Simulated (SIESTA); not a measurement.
Band structure of NbRu (P1, 2 atoms in the cell).

```xyz
2
Lattice="3.0535 0.0000 0.0000 0.0000 3.0535 0.0000 0.0000 0.0000 3.4250" Properties=species:S:1:pos:R:3 pbc="T T T"
Nb     0.0053     0.0181    -0.0095
Ru     1.5214     1.5086     1.7220
```

Method of the run: SIESTA 5.4.2 with GGA PBEsol, numerical atomic orbitals DZP, PseudoDojo PBEsol standard norm-conserving potentials (rewritten from UPF to PSML).

Settings: XC.functional = GGA; XC.authors = PBEsol; potentials = PseudoDojo PBEsol standard; PAO.BasisSize = DZP; PAO.EnergyShift = 0.01 Ry; MeshCutoff = 350 Ry; kgrid.MonkhorstPack = 8 8 7; OccupationFunction = FD; ElectronicTemperature = 100 meV; MaxSCFIterations = 150; SCF.Mixer.Method = Broyden; SCF.Mixer.Weight = 0.2; SCF.Mixer.History = 6; SCF.DM.Tolerance = 1.0E-04.

The starting cell comes from a database of computed structures (which also holds hypothetical and non-ambient phases and stackings), without a prior relaxation at this level. Its atoms were displaced at random from the sites of space group no. 123. Spin polarisation is off. Values carry the incompleteness of an atom-centred basis.

Levels in eV from the Fermi level, bands 12 to 17:
```
point     12     13     14     15     16    17
-----  -----  -----  -----  -----  -----  ----
Γ      -2.24  -2.23  -1.31   0.22   1.58  3.53
X      -2.35  -1.92  -1.71  -1.07  -0.82  0.27
M      -4.37   0.43   1.14   2.04   2.07  2.65
Z      -2.47  -1.55  -1.50  -0.64   0.22  0.61
R      -3.22  -0.82   0.63   0.73   1.17  1.32
A      -3.00  -2.45  -2.45  -0.24   0.46  2.99
```

Bands cross the Fermi level along this path, so the cell is metallic at this level.

Higher empty bands are left out: an atom-centred basis made for the valence describes them poorly.
